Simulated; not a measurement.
The parent structure is NiSi (space group Pnma, No. 62; non-magnetic).

```
NiSi
1.0
    5.18989     0.00000     0.00000
    0.00000     3.35046     0.00000
    0.00000     0.00000     5.62404
Ni Si
4 4
Direct
  0.50794   0.25000   0.68823
  0.00794   0.25000   0.81177
  0.49206   0.75000   0.31177
  0.99206   0.75000   0.18823
  0.67922   0.25000   0.08277
  0.17922   0.25000   0.41723
  0.32078   0.75000   0.91723
  0.82078   0.75000   0.58277
```

Cartesian axes are those of the cell as printed.

Computed with PBE, no spin-orbit coupling.

Strains are applied to the cell and any free atomic positions relax; under biaxial strain the out-of-plane vector relaxes too.

One change was made to it. Results:

```tsv
quantity	base	after
pressure (mean of the normal stresses, compression positive)	0.0 GPa	-1.6 GPa
volume per atom	12.22 Å³	12.33 Å³
band gap	zero	zero
```

**Question.** Which of these changes matches the shifts?
A. biaxial strain +4.33 %, plane normal [001], relaxed out of plane
B. biaxial strain −3.41 %, plane normal [001], relaxed out of plane
C. biaxial strain +0.85 %, plane normal [001], relaxed out of plane
D. strain tensor (xx, yy, zz, yz, xz, xy) = (−1.93, +1.37, +0.60, +0.31, −1.16, +0.07) %

**Answer.** C, biaxial strain +0.85 %, plane normal [001], relaxed out of plane. For comparison, the pressure in the other runs: biaxial strain +4.33 %, plane normal [001], relaxed out of plane gives -6.4 GPa; strain tensor (xx, yy, zz, yz, xz, xy) = (−1.93, +1.37, +0.60, +0.31, −1.16, +0.07) % gives 0.2 GPa; biaxial strain −3.41 %, plane normal [001], relaxed out of plane gives 7.0 GPa.

Without a gap, meshes like the base's 9×14×8 leave anisotropic stresses uncertain by several tenths of a GPa, and small strain energies with them. Stability against distortions was not tested. Starting moments died away, wholly or in part, for the base; another magnetic solution may exist. All final runs are without spin polarisation.
